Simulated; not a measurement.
# Worked sum: formation energy of B2O3 (P3₁21) from the elements

This concerns the formation energy of B2O3 (P3₁21) from the elements. Reaction: 2 B (R-3m) + 3/2 O2 (gas) → B2O3 (P3₁21). Negative: the products are lower in energy. The value is per atom of the solid.

B2O3 (P3₁21), 15 atoms in the cell. Conventional cell: a = 4.4046 Å, b = 4.4046 Å, c = 8.8740 Å, α = 90.00°, β = 90.00°, γ = 120.00°.

Setting: static, neutral cells (PAW) whose structures rest at the PBE level. The program runs with its default PAW set. A dispersion term (D3(BJ), or D4 for r2SCAN) was computed beside these levels and is taken off wherever the name lacks it.

Total energies of the cells in eV, at zero smearing width. They compare only within one column; the weights balance every element.

```tsv
cell	atoms	weight	PBE
B2O3 (P3₁21)	15	+2	-6055.72054
B (R-3m)	12	−1	-1870.97243
O2 (gas)	2	−9	-1129.93688
```

PBE: 2 × (-6055.72054) − (-1870.97243) − 9 × (-1129.93688) = -71.037 eV; dividing by 30 atoms gives -2.37 eV/atom.

What follows from the PBE value: A formula unit of B2O3 has 5 atoms, so it forms with -2.3679 × 5 = -11.840 eV, or -1142.4 kJ/mol at 96.485 kJ/mol per eV.
